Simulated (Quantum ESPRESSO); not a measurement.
# Worked example: self-consistent single point of CuCl (F-43m, 2 atoms in the cell) in Quantum ESPRESSO

Method: PBE, PseudoDojo standard norm-conserving (PBE) pseudopotentials (plane waves; Quantum ESPRESSO).

The input file:

```fortran
&control
   calculation = 'scf',
   prefix = 'CuCl',
   outdir = './tmp',
   pseudo_dir = './',
   verbosity = 'high',
   tprnfor = .true.,
   tstress = .true.,
/
&system
   ibrav = 2,
   A = 5.4100000000,
   nat = 2,
   ntyp = 2,
   ecutwfc = 95,
   occupations = 'smearing',
   smearing = 'fd',
   degauss = 0.0036749,
/
&electrons
   conv_thr = 1.0d-10,
   mixing_beta = 0.3,
/
ATOMIC_SPECIES
Cu    63.5460  Cu.upf
Cl    35.4500  Cl.upf
ATOMIC_POSITIONS angstrom
Cu    0.0000000000    0.0000000000    0.0000000000
Cl   -1.3525000000    1.3525000000    1.3525000000
K_POINTS automatic
9 9 9  0 0 0
```

Output (repeated stretches shortened):

```
     G-vector sticks info
     --------------------
     sticks:   dense  smooth     PW     G-vecs:    dense   smooth      PW
     Sum        1369    1369    397                33487    33487    5209

     bravais-lattice index     =            2
     lattice parameter (alat)  =      10.2234  a.u.
     unit-cell volume          =     267.1335 (a.u.)^3
     number of atoms/cell      =            2
     number of atomic types    =            2
     number of electrons       =        26.00
     number of Kohn-Sham states=           17
     kinetic-energy cutoff     =      95.0000  Ry
     charge density cutoff     =     380.0000  Ry
     scf convergence threshold =      1.0E-10
     mixing beta               =       0.3000
     number of iterations used =            8  plain     mixing
     Exchange-correlation= PBE
                           (   1   4   3   4   0   0   0)

     crystal axes: (cart. coord. in units of alat)
               a(1) = (  -0.500000   0.000000   0.500000 )
               a(2) = (   0.000000   0.500000   0.500000 )
               a(3) = (  -0.500000   0.500000   0.000000 )

     reciprocal axes: (cart. coord. in units 2 pi/alat)
               b(1) = ( -1.000000 -1.000000  1.000000 )
               b(2) = (  1.000000  1.000000  1.000000 )
               b(3) = ( -1.000000  1.000000 -1.000000 )

     ./Cu.upf
     Pseudo is Norm-conserving + core correction, Zval = 19.0
     Using radial grid of 1492 points,  6 beta functions with:

     ./Cl.upf
     Pseudo is Norm-conserving + core correction, Zval =  7.0
     Using radial grid of 1028 points,  6 beta functions with:

     atomic species   valence    mass     pseudopotential
     Cu               19.00    63.54600     Cu( 1.00)
     Cl                7.00    35.45000     Cl( 1.00)

     24 Sym. Ops. (no inversion) found

     point group T_d (-43m)
     there are  5 classes
   Cartesian axes

     site n.     atom                  positions (alat units)
         1        Cu     tau(   1) = (   0.0000000   0.0000000   0.0000000  )
         2        Cl     tau(   2) = (  -0.2500000   0.2500000   0.2500000  )

   Crystallographic axes

     site n.     atom                  positions (cryst. coord.)
         1        Cu     tau(   1) = (  0.0000000  0.0000000  0.0000000  )
         2        Cl     tau(   2) = (  0.2500000  0.2500000  0.2500000  )

     number of k points=    35  Fermi-Dirac smearing, width (Ry)=  0.0037
                       cart. coord. in units 2pi/alat
        k(    1) = (   0.0000000   0.0000000   0.0000000), wk =   0.0027435
        k(    2) = (  -0.1111111   0.1111111  -0.1111111), wk =   0.0219479
        k(    3) = (  -0.2222222   0.2222222  -0.2222222), wk =   0.0219479
   [... 32 lines left out ...]

     Dense  grid:    33487 G-vectors     FFT dimensions: (  45,  45,  45)

     Initial potential from superposition of free atoms

     starting charge      25.9997, renormalised to      26.0000

     Self-consistent Calculation

     iteration #  1     ecut=    95.00 Ry     beta= 0.30
     Davidson diagonalization with overlap

---- Real-time Memory Report at c_bands before calling an iterative solver
            95 MiB given to the printing process from OS
            66 MiB allocation reported by mallinfo(arena+hblkhd)
------------------
     ethr =  1.00E-02,  avg # of iterations =  5.4

     Threshold (ethr) on eigenvalues was too large:
     Diagonalizing with lowered threshold

     Davidson diagonalization with overlap

---- Real-time Memory Report at c_bands before calling an iterative solver
           103 MiB given to the printing process from OS
            68 MiB allocation reported by mallinfo(arena+hblkhd)
------------------
     ethr =  2.34E-04,  avg # of iterations =  2.2

     total energy              =    -412.06126211 Ry
     estimated scf accuracy    <       0.06267747 Ry

     iteration #  2     ecut=    95.00 Ry     beta= 0.30
     Davidson diagonalization with overlap

---- Real-time Memory Report at c_bands before calling an iterative solver
           109 MiB given to the printing process from OS
            78 MiB allocation reported by mallinfo(arena+hblkhd)
------------------
     ethr =  2.41E-04,  avg # of iterations =  2.0

     total energy              =    -412.07411778 Ry
     estimated scf accuracy    <       0.00576121 Ry

     iteration #  3     ecut=    95.00 Ry     beta= 0.30
     Davidson diagonalization with overlap

---- Real-time Memory Report at c_bands before calling an iterative solver
           111 MiB given to the printing process from OS
            79 MiB allocation reported by mallinfo(arena+hblkhd)
------------------
     ethr =  2.22E-05,  avg # of iterations =  2.9

     total energy              =    -412.07408400 Ry
     estimated scf accuracy    <       0.00192449 Ry

   [... 8 blocks of this kind left out ...]

     iteration # 12     ecut=    95.00 Ry     beta= 0.30
     Davidson diagonalization with overlap

---- Real-time Memory Report at c_bands before calling an iterative solver
           117 MiB given to the printing process from OS
            86 MiB allocation reported by mallinfo(arena+hblkhd)
------------------
     ethr =  2.01E-11,  avg # of iterations =  2.0

     total energy              =    -412.07432481 Ry
     estimated scf accuracy    <          1.7E-09 Ry

     iteration # 13     ecut=    95.00 Ry     beta= 0.30
     Davidson diagonalization with overlap

---- Real-time Memory Report at c_bands before calling an iterative solver
           117 MiB given to the printing process from OS
            86 MiB allocation reported by mallinfo(arena+hblkhd)
------------------
     ethr =  6.60E-12,  avg # of iterations =  2.0

     End of self-consistent calculation

          k = 0.0000 0.0000 0.0000 (  4279 PWs)   bands (ev):

  -103.4901 -60.9313 -60.9313 -60.9313  -9.4636   2.6378   2.6378   2.6378
     6.0985   6.0985   7.5861   7.5861   7.5861   8.1167  14.2295  14.2295
    14.2295

     occupation numbers
     1.0000   1.0000   1.0000   1.0000   1.0000   1.0000   1.0000   1.0000
     1.0000   1.0000   0.9986   0.9986   0.9986   0.0168   0.0000   0.0000
     0.0000

          k =-0.1111 0.1111-0.1111 (  4171 PWs)   bands (ev):

  -103.4901 -60.9314 -60.9313 -60.9313  -9.4146   2.3942   2.6411   2.6411
     6.0910   6.0910   7.2687   7.5282   7.5282   8.6718  13.9523  14.3909
    14.3909

     occupation numbers
     1.0000   1.0000   1.0000   1.0000   1.0000   1.0000   1.0000   1.0000
     1.0000   1.0000   1.0000   0.9995   0.9995   0.0000   0.0000   0.0000
     0.0000

   [... 33 blocks of this kind left out ...]

     the Fermi energy is     7.9133 ev

!    total energy              =    -412.07432481 Ry
     estimated scf accuracy    <          1.9E-11 Ry
     smearing contrib. (-TS)   =      -0.00000237 Ry
     internal energy E=F+TS    =    -412.07432244 Ry

     The total energy is F=E-TS. E is the sum of the following terms:
     one-electron contribution =    -321.72946059 Ry
     hartree contribution      =     170.14240417 Ry
     xc contribution           =     -55.75061630 Ry
     ewald contribution        =    -204.73664972 Ry

     convergence has been achieved in  13 iterations

     Forces acting on atoms (cartesian axes, Ry/au):

     atom    1 type  1   force =     0.00000000    0.00000000    0.00000000
     atom    2 type  2   force =    -0.00000000   -0.00000000    0.00000000

     Total force =     0.000000     Total SCF correction =     0.000000

          total   stress  (Ry/bohr**3)                   (kbar)     P=        3.90
   0.00002654  -0.00000000  -0.00000000            3.90       -0.00       -0.00
  -0.00000000   0.00002654   0.00000000           -0.00        3.90        0.00
  -0.00000000   0.00000000   0.00002654           -0.00        0.00        3.90

   JOB DONE.
```

The run converged in 13 iterations.

The starting cell has typed, rounded lattice constants, without a prior relaxation at this level.

Cost on one core of a shared machine: roughly 50 s.
